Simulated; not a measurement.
Unnamed-code run on the (111) slab of HfO2 (cut from a parent of space group no. 225; 9 atoms in the cell): self-consistent single point

Level of theory: PBE (plane waves, PAW; the unnamed code).

This input was run:

Unnamed-code input:
```yaml
crystal:
  lattice:
    - [3.581326, 0.000000, 0.000000]
    - [1.790663, 3.101519, 0.000000]
    - [0.000000, 0.000000, 21.310300]
  atoms:
    - { symbol: Hf, position: [0.666667, 0.666667, 0.362782] }
    - { symbol: Hf, position: [0.000000, 0.000000, 0.499997] }
    - { symbol: Hf, position: [0.333333, 0.333333, 0.637218] }
    - { symbol: O, position: [0.333333, 0.333333, 0.328480] }
    - { symbol: O, position: [0.000000, 0.000000, 0.397085] }
    - { symbol: O, position: [0.666667, 0.666667, 0.465695] }
    - { symbol: O, position: [0.333333, 0.333333, 0.534305] }
    - { symbol: O, position: [0.000000, 0.000000, 0.602910] }
    - { symbol: O, position: [0.666667, 0.666667, 0.671520] }
basis:
  ecutwfc: 420.0
kpoints:
  mp_grid:
    grid: [7, 7, 1]
hamiltonian:
  xc: pbe
  pseudopotentials:
    kind: paw
scf:
  occupations:
    method: fermi_dirac
    width: 0.02
output:
  forces: true
  eigenvalues: true
  stress: true
```

The program printed (abridged):

```
WARN the atoms were moved onto the symmetric positions of the space group found under crystal.symmetry.tolerance 1.0e-5 (fractional …
WARN dft: RAYON_NUM_THREADS=1 ignored (pool sized by the plan → 1); use --threads N
Pseudopotentials: kind: paw
Pseudopotential: Hf, paw, valence charge 26
Pseudopotential: O, paw, valence charge 6
Crystal: 9 atoms, lattice volume = 236.705 Å³
Basis set: ecut = 420 eV, 4541 PW (Γ), exchange–correlation on 48×48×288 points (8 copies of the dense FFT grid, shifted against one another)
Bands: 69, of which v1, the nominal top of the filled ones, is band 57 counted from 1 (56 counted from 0)
Symmetry: 12 space group operations
Space group: P-3m1 (ITA 164), of the structure as read, at distance tolerance 6.2e-5 Å
k-points: 8 of 49
Initial density: superposition of atomic densities (neutral atoms: chi_scale 0, normalization atom), corrected by the library's trained network
Initial wavefunctions: pseudopotential atomic-orbital guess
Eigensolver: davidson
Functional: x = pbe(κ = 0.804, μ = 0.2195149727645171), c = pbe(β = 0.06672455060314922)
SCF iter   1: F=—  HF=-50583.007969 eV  |F-HF|=—  |Δ(HF+E_count)|=         —  Δρ=2.85e-3  dr2=1.82e-2  ethr=1.77e-3  ⟨swp⟩=6.8  Hψ=2144  notcnv=0  defer=1
all-band conjugate gradients solve this SCF's bands
preconditioner: auto → Resta (q_TF=auto, 2.416 Å⁻¹)
SCF iter   2: F=—  HF=-50583.016868 eV  |F-HF|=—  |Δ(HF+E_count)|=   8.90e-3  Δρ=1.67e-3  dr2=3.93e-3  ethr=1.60e-5  ⟨swp⟩=3.0  Hψ=1305  notcnv=0  defer=32
SCF iter   3: F=—  HF=-50583.016729 eV  |F-HF|=—  |Δ(HF+E_count)|=   1.39e-4  Δρ=6.52e-4  dr2=7.15e-4  ethr=3.45e-6  ⟨swp⟩=2.0  Hψ=918  notcnv=0  defer=32
SCF iter   4: F=—  HF=-50583.017224 eV  |F-HF|=—  |Δ(HF+E_count)|=   4.94e-4  Δρ=2.68e-4  dr2=1.31e-4  ethr=6.27e-7  ⟨swp⟩=2.0  Hψ=934  notcnv=0  defer=32
SCF iter   5: F=—  HF=-50583.017247 eV  |F-HF|=—  |Δ(HF+E_count)|=   2.31e-5  Δρ=9.30e-5  dr2=1.92e-5  ethr=1.15e-7  ⟨swp⟩=2.1  Hψ=980  notcnv=0  defer=32
SCF iter   6: F=—  HF=-50583.017641 eV  |F-HF|=—  |Δ(HF+E_count)|=   3.95e-4  Δρ=3.34e-5  dr2=2.55e-6  ethr=1.68e-8  ⟨swp⟩=2.4  Hψ=961  notcnv=0  defer=32
SCF iter   7: F=—  HF=-50583.017644 eV  |F-HF|=—  |Δ(HF+E_count)|=   2.34e-6  Δρ=1.36e-5  dr2=4.29e-7  ethr=2.23e-9  ⟨swp⟩=2.6  Hψ=1131  notcnv=0  defer=32
SCF iter   8: F=-50583.017644 eV  HF=-50583.017644 eV  |F-HF|=5.72e-8  |Δ(HF+E_count)|=   3.78e-7  Δρ=4.05e-6  dr2=3.22e-8  ethr=8.77e-11  ⟨swp⟩=14.0  Hψ=2898  notcnv=0
SCF 1 converged in 8 iterations: F = -50583.017644 eV  dr2 = 3.22e-8
SCF converged after 8 iterations
Free energy (F): -50583.017644 eV
Harris-Foulkes:  -50583.017644 eV  (|F-HF|=5.72e-8)
Internal energy: -50583.017644 eV  (E = F + TS)
E sigma→0 (E₀):  -50583.017644 eV
Fermi energy:    4.892024 eV
--- Per-component energies (eV) ---
  E_band       = -1322.063656
  E_kinetic    = 2306.098693
  E_local      = -153454.697966  (includes V_loc(G=0)·N_el)
  E_nonlocal   = -3442.850132
  E_hartree    = 75280.701427
  E_xc         = -1340.358951
  E_vxc        = -1360.425270  (∫ρ·V_xc dr)
  E_paw        = -21726.381730  (= ΣΔE_a)
  E_vpaw       = 4068.390922  (= ΣTr[D̂ρ^β])
  E_aug_tail   = 0.014870  (compensation charges beyond the density's cutoff)
  E_ewald      = 51794.456144
  E_smearing   = -0.000000  (= −TS)
  E_closure    = 0.000000  (closes the sum)
  Σ components = -50583.017644   (vs F -50583.017644, Δ=0.00e0)
--- Forces (eV/Å), atoms counted from 1 ---
  atom   1  Hf    -0.00000000     0.00000000     0.77611951
  atom   2  Hf     0.00000000     0.00000000     0.00000000
  atom   3  Hf    -0.00000000    -0.00000000    -0.77611951
  atom   4  O     -0.00000000     0.00000000    -0.78576843
  atom   5  O      0.00000000     0.00000000     0.32016594
  atom   6  O      0.00000000    -0.00000000    -0.43412970
  atom   7  O      0.00000000     0.00000000     0.43412970
  atom   8  O      0.00000000    -0.00000000    -0.32016594
  atom   9  O     -0.00000000    -0.00000000     0.78576843
  max |Σ_I F_I| component: 4.44e-16 eV/Å
--- Stress (GPa, compression-positive) ---
       -3.136576       0.000000       0.000000
        0.000000      -3.136576      -0.000000
        0.000000      -0.000000       0.294580
  P = ⅓ Tr σ = -1.9929 GPa (-19.929 kbar)
  The stress holds the Pulay correction. Without it, at fixed plane waves, as pw.x and ABINIT print it: P = -2.3636 GPa
--- Band table (eV; the first three rows and the last of 8) ---
  k-point 0: bands = ["-58.1383", "-58.1353", "-58.1268", "-27.0812", "-26.9621", "-26.7551", "-26.7189", "-26.7189", "-26.6081", "-26.6081", "-26.6051", "-26.6051", "-15.5863", "-14.7067", "-14.4626", "-13.4782", "-12.7708", "-12.6708", "-8.0581", [...]
  k-point 1: bands = ["-58.1361", "-58.1335", "-58.1254", "-27.0608", "-26.9644", "-26.7792", "-26.7690", "-26.7317", "-26.6733", "-26.6596", "-26.6198", "-26.6161", "-15.3622", "-14.5258", "-14.2834", "-13.5700", "-12.8759", "-12.7944", "-8.0571", [...]
  k-point 2: bands = ["-58.1312", "-58.1296", "-58.1223", "-27.0371", "-26.9936", "-26.8771", "-26.8348", "-26.8191", "-26.7603", "-26.7238", "-26.6460", "-26.6409", "-14.8519", "-14.2102", "-13.9497", "-13.6921", "-13.0355", "-12.9948", "-8.0574", [...]
  k-point 7: bands = ["-58.1253", "-58.1252", "-58.1192", "-27.0524", "-26.9750", "-26.9449", "-26.8780", "-26.8544", "-26.8376", "-26.8064", "-26.7788", "-26.7132", "-14.1618", "-14.1421", "-13.8659", "-13.6441", "-12.9859", "-12.9857", "-8.0590", [...]
```

The run converged in 8 iterations.

The starting cell has typed, rounded lattice constants, without a prior relaxation at this level. The slab is cut from that crystal, and its faces are unrelaxed. Its lattice was rescaled by up to half a per cent. Spin-orbit coupling is off. Spin polarisation is off, though cut faces can carry moments; a gap of a slab can lie between surface states.
